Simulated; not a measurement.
Model glasses of amorphous SiO2, 71 to 89 atoms (Si24O48 before any change). Each row is one cell at a composition chosen by hand, melted whole on the CHGNet potential with the anions pushed apart under 1.9 Å, quenched within some picoseconds, far faster than a real film, and relaxed with PBE, scalar-relativistic without spin-orbit coupling (plane waves to 420 eV, PAW). Each is the lower in DFT energy of 2 quenches. Cycles of charging and discharging were tried on the cells ahead of these points, and a cell that came back lower was taken. The column on the box says what of it was relaxed with the atoms; held means as the quench left it. Cells that kept moments or hold spare charge are left out, and those that charging annealed. So are cells very far out in the fitted variable, but Si24O45N2, the lowest of the fitted rows, still largely sets the slope.

From the neutral cell one electron is taken away, or one added, and the atoms relax (PBE, the zone centre alone, moment held at 1 μB, uniform background; no image-charge correction, which leaves W too low where the charge is localised). W = E(+1) + E(−1) − 2 E(0) is the cost of moving an electron from one such cell to another; the spacing parts the highest filled and lowest empty level of the neutral cell, which ran without spin polarisation.

Formal charges balance in every cell (each cation at its usual highest valence, Cu and Ag at +1, Sb at +3, H at +1, O at −2, N at −3, F and Cl at −1). R− and R+ are the energies that the atoms' relaxation gave back after the electron was added or removed.

| cell | change | box | spacing (eV) | R− (eV) | R+ (eV) | spacing − R− − R+ (eV) | W (eV) |
|---|---|---|---|---|---|---|---|
| Si24O45N2 | +2 N, −3 O | held | 3.49 | 1.21 | 0.32 | 1.96 | 2.52 |
| Si24O50Sn | +2 O, +1 Sn | held | 3.40 | 0.82 | 0.07 | 2.51 | withheld |
| Si24O59P4Na2 | +2 Na, +11 O, +4 P | volume | 3.77 | 0.34 | 0.19 | 3.24 | 3.94 |
| Si24O50Ti | +2 O, +1 Ti | held | 4.33 | 0.36 | 0.03 | 3.94 | 4.77 |
| Si24O51Lu2 | +2 Lu, +3 O | volume | 4.38 | 0.04 | 0.16 | 4.18 | 4.43 |
| Si23O48AlH | +1 Al, +1 H, −1 Si | held | 4.83 | 0.04 | 0.20 | 4.59 | 4.83 |

Question: Fit a straight line of the last column on the one before it through the 5 full rows, and predict the withheld value for Si24O50Sn.

Answer: Means: x = 3.582, y = 4.098. Slope = Σ(Δx Δy) / Σ(Δx²) = 3.7905 / 4.2497 = 0.892; intercept = 4.098 − (0.892) × 3.582 = 0.903 eV; r.m.s. residual 0.215 eV. Prediction: 0.903 + (0.892) × 2.51 = 3.14 eV. The run gave 3.15 eV, a miss of 0.01 eV, within the residual.

Question: What would a slope of 1 with no intercept mean?

Answer: That adding and removing an electron at fixed atoms costs just the level spacing, as it does for levels spread over a large cell, so that W follows by bookkeeping. The fit has 0.892 and 0.903 eV; a departure holds the carrier's repulsion on its site, which raises W, and the uncorrected background, which lowers it.

In Si24O45N2 the spacing lies under 0.8 of the table's widest and a localised level on an atom of the host, not next to a guest, bounds it: there a defect of the quenched network is a likely cause.
